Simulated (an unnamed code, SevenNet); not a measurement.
For Li2CN2 (I4/mmm, No. 139; start mp-9610), the machine-learned potential SevenNet-0 (trained on PBE and PBE+U data) gives:

lattice parameter a: 3.714 Å
c axis length: 8.761 Å

Q: What does PBEsol (plane waves, PAW; the unnamed code) give for the same quantities?

A: 
- lattice constant a: 3.661 Å (drops by 1.4 %)
- lattice parameter c: 8.686 Å (shrinks by 0.9 %)

Changes are worked out from the printed values.

Unless a cell is named, each level is at its own relaxed cell (SevenNet-0 12.08, PBEsol 11.64 Å³/atom).

Caveats: the relaxation could not lower the start's symmetry, so the cell can be a saddle point above a distorted one (SevenNet-0, PBEsol). The unnamed code's density-functional and Hartree–Fock values are scalar-relativistic unless marked +SOC, with PAW data made under PBE.

A start named mp-… is a Materials Project structure, which can be a computed phase never made.
